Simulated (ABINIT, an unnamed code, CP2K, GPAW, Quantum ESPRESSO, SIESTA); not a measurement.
Code comparison for Mg3Sb2 (P-3m1, 5 atoms in the cell)

Self-consistent single point.

```yaml
crystal:
  lattice:
    - [4.50256, 0.00000, 0.00000]
    - [-2.25128, 3.89933, 0.00000]
    - [0.00000, 0.00000, 7.13391]
  atoms:
    - { symbol: Mg, position: [0.00000, 0.00000, 0.00000] }
    - { symbol: Mg, position: [0.33333, 0.66667, 0.36662] }
    - { symbol: Mg, position: [0.66667, 0.33333, 0.63338] }
    - { symbol: Sb, position: [0.33333, 0.66667, 0.77187] }
    - { symbol: Sb, position: [0.66667, 0.33333, 0.22813] }
```

Shared settings, as the unnamed code writes them: kpoints.mp_grid.grid = 7 7 4; scf.occupations.method = fermi_dirac; scf.occupations.width = 0.05 eV. Potentials and cutoffs stand in the table.

| code | model | pressure (GPa) | largest force (eV/Å) | cutoff |
|---|---|---|---|---|
| CP2K | LDA (Pade form), GPW, DZVP-MOLOPT-SR-GTH basis, GTH-PADE potentials (GTH_POTENTIALS) | 1.29 | 0.174 | grid 1000 Ry |
| unnamed code | LDA (PW92), default PAW files made with PBE | -0.07 | 0.147 | 420 eV |
| SIESTA | LDA PW92, numerical atomic orbitals DZP, PseudoDojo LDA standard norm-conserving potentials (rewritten from UPF to PSML) | 1.68 | 0.485 | grid 400 Ry |
| GPAW | LDA (Perdew-Wang 92), GPAW PAW datasets LDA (gpaw-data 1.0.1) | -0.15 | 0.139 | 800 eV |
| ABINIT | LDA (PW92), norm-conserving pseudopotentials (PseudoDojo nc-sr-04 LDA standard) | -0.02 | 0.147 | 42 Ha |
| Quantum ESPRESSO | LDA (PZ), GBRV 1.5 ultrasoft (LDA) pseudopotentials | -0.07 | 0.146 | 40 Ry |

Size of the force on each atom (eV/Å): Sizes of forces hide their directions.

```tsv
code	Mg1	Mg2	Mg3	Sb4	Sb5
CP2K	0.000	0.015	0.015	0.174	0.174
unnamed code	0.000	0.013	0.013	0.147	0.147
SIESTA	0.000	0.063	0.063	0.485	0.485
GPAW	0.000	0.008	0.008	0.139	0.139
ABINIT	0.000	0.010	0.010	0.147	0.147
Quantum ESPRESSO	0.000	0.012	0.012	0.146	0.146
```

On the unnamed code's run: spin-orbit coupling is off.

The spread over the programs that give each value: pressure within 1.83 GPa; largest force within 0.346 eV/Å.

CP2K and SIESTA use small atom-centred bases, whose incompleteness enters pressures, forces and empty levels differently from a plane-wave cutoff. The unnamed code's pressure is given at a fixed set of plane waves, as the other plane-wave codes print theirs. The same LDA comes in different parametrisations, which differ slightly. In the pressure, CP2K (by 1.36) and SIESTA (by 1.75) lie more than 1 GPa from the median of the plane-wave programs. In the force vectors, SIESTA (by 0.339) lies more than 0.08 eV/Å from the median of the plane-wave programs.

The starting cell comes from a database of computed structures (which also holds hypothetical and non-ambient phases and stackings), without a prior relaxation at this level. Its lattice was rescaled by a random factor within 2.5 % of one.

Left out of this page: Elk and FLEUR (not drawn, or without a comparable value).

Keys are those of the unnamed code.
